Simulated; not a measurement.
**Y: response to strain**

Start from Y in the hcp (Mg type) structure (space group P6_3/mmc, No. 194; a = 3.652 Å, c = 5.703 Å; relaxed with 0.1 eV smearing). Axes: x lies along a and z along c of the hexagonal cell.

Strains are applied to the cell and any free atomic positions relax; under biaxial strain the out-of-plane vector relaxes too; under stress the whole cell relaxes.

Method: PBE (PAW, no SOC), earlier PAW set.

Notes on the quantities. pressure: mean of the normal stresses, compression positive.

```csv
variant,shortest interatomic distance,pressure
base,3.547 Å,0.0 GPa
"biaxial strain −3.02 %, plane normal [001], relaxed out of plane",3.542 Å,1.8 GPa
"biaxial strain −2.54 %, plane normal [001], relaxed out of plane",___,1.5 GPa
"biaxial strain −0.72 %, plane normal [001], relaxed out of plane",3.547 Å,___
isotropic strain −5.91 %,3.337 Å,___
isotropic strain −1.40 %,3.497 Å,1.8 GPa
isotropic strain +5.32 %,3.735 Å,-4.9 GPa
"uniaxial stress, 0.5 GPa compression along z",3.532 Å,–
tensor shear ε_xz = +0.72 %,3.525 Å,0.0 GPa
tensor shear ε_xy = −0.82 %,3.544 Å,0.0 GPa
```

**Question.** Some entries are withheld; estimate them.

**Answer.** 
- biaxial strain −2.54 %, plane normal [001], relaxed out of plane, shortest interatomic distance: 3.549 Å
- biaxial strain −0.72 %, plane normal [001], relaxed out of plane, pressure: 0.4 GPa
- isotropic strain −5.91 %, pressure: 9.6 GPa

Beyond what the load breaks, stability against distortions was not tested. The final runs are not spin-polarised.
